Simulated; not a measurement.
An input (r2SCAN (plane waves to 500 eV, PAW, spin-orbit coupling left out), earlier PAW set):

Input:
```yaml
crystal:
  lattice:
    - [3.2431397717, 0, 0]
    - [0, 3.2431397717, 0]
    - [0, 0, 26.4662306245]
  atoms:
    - { symbol: N, position: [0.25, -0.25, 0.2833799836] }
    - { symbol: Zr, position: [0.75, 0.25, 0.2833799836] }
    - { symbol: N, position: [0.75, -0.75, 0.3700279902] }
    - { symbol: Zr, position: [1.25, -0.25, 0.3700279902] }
    - { symbol: N, position: [1.25, -1.25, 0.4566759967] }
    - { symbol: Zr, position: [1.75, -0.75, 0.4566759967] }
    - { symbol: N, position: [1.75, -1.75, 0.5433240033] }
    - { symbol: Zr, position: [2.25, -1.25, 0.5433240033] }
    - { symbol: N, position: [2.25, -2.25, 0.6299720098] }
    - { symbol: Zr, position: [2.75, -1.75, 0.6299720098] }
    - { symbol: N, position: [2.75, -2.75, 0.7166200164] }
    - { symbol: Zr, position: [3.25, -2.25, 0.7166200164] }
basis: { ecutwfc: 500, ecutrho_ratio: 4, xc_grid: 4, fft_grid_basis: typed }
kpoints: { mp_grid: { grid: [14, 14, 1] } }
hamiltonian:
  xc: r2scan
  dispersion: none
  pseudopotentials: { paw: { folder: ./paw }, kind: paw }
scf: { occupations: { method: fermi_dirac, width: 0.05 }, convergence: { dr2_threshold: 0.0000000012 } }
relax: { f_tol: 0.01, max_steps: 50 }
output: { forces: true, stress: true }
checkpoint: { write: state.ck, write_every: 1000 }
```

**Question.** Which symmetry and how many k-points will the program report, and about how many plane waves at Γ?

**Answer.** Space group P4/nmm (ITA 129) with 16 operations, k-points 36 of 196, and 7037 plane waves at Γ.

Whether these cells are dynamically stable was not tested. The final runs are not spin-polarised. The cell was made from ZrN in the rock salt structure (space group Fm-3m, No. 225) by this change: a free-standing slab of 6 layers (12 atoms, 2 a layer) is cut normal to the z axis, with 15 Å of vacuum and the in-plane cell held at bulk.
